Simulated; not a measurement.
An input (PBE (plane waves to 420 eV, PAW, no SOC)):

Input:
```yaml
crystal:
  lattice:
    - [5.2962860132, 0.0796648607, 0.0355507684]
    - [0.0514294974, 3.3799398654, 0.017757416]
    - [0.0385246626, 0.0298074032, 5.624038334]
  atoms:
    - { symbol: Ni, position: [0.5079404059, 0.25, 0.6882283675] }
    - { symbol: Ni, position: [0.0079404059, 0.25, 0.8117716325] }
    - { symbol: Ni, position: [0.4920595941, 0.75, 0.3117716325] }
    - { symbol: Ni, position: [0.9920595941, 0.75, 0.1882283675] }
    - { symbol: Si, position: [0.6792235678, 0.25, 0.0827655898] }
    - { symbol: Si, position: [0.1792235678, 0.25, 0.4172344102] }
    - { symbol: Si, position: [0.3207764322, 0.75, 0.9172344102] }
    - { symbol: Si, position: [0.8207764322, 0.75, 0.5827655898] }
basis: { ecutwfc: 420, ecutrho_ratio: 4, xc_grid: 2, fft_grid_basis: typed }
kpoints: { mp_grid: { grid: [9, 14, 8] } }
hamiltonian:
  xc: pbe
  dispersion: none
  pseudopotentials: { kind: paw }
scf: { occupations: { method: fermi_dirac, width: 0.05 }, convergence: { dr2_threshold: 0.0000000008 } }
relax: { f_tol: 0.005, max_steps: 50 }
output: { forces: true, stress: true }
checkpoint: { write: state.ck, write_every: 1000 }
```

**Question.** Which symmetry and how many k-points will the program report, and about how many plane waves at Γ?

**Answer.** Space group P-1 (ITA 2) with 2 operations, k-points 506 of 1008, and 1961 plane waves at Γ.

**Question.** And the final pressure?

**Answer.** -4.44 GPa (compression positive).

The cells carry an imposed strain or load. Stability against distortions was not tested. The final runs are not spin-polarised. The cell was made from NiSi (space group Pnma, No. 62; non-magnetic) by this change: strain tensor (xx, yy, zz, yz, xz, xy) = (+2.05, +0.88, +0.00, +0.53, +0.69, +1.54) %.
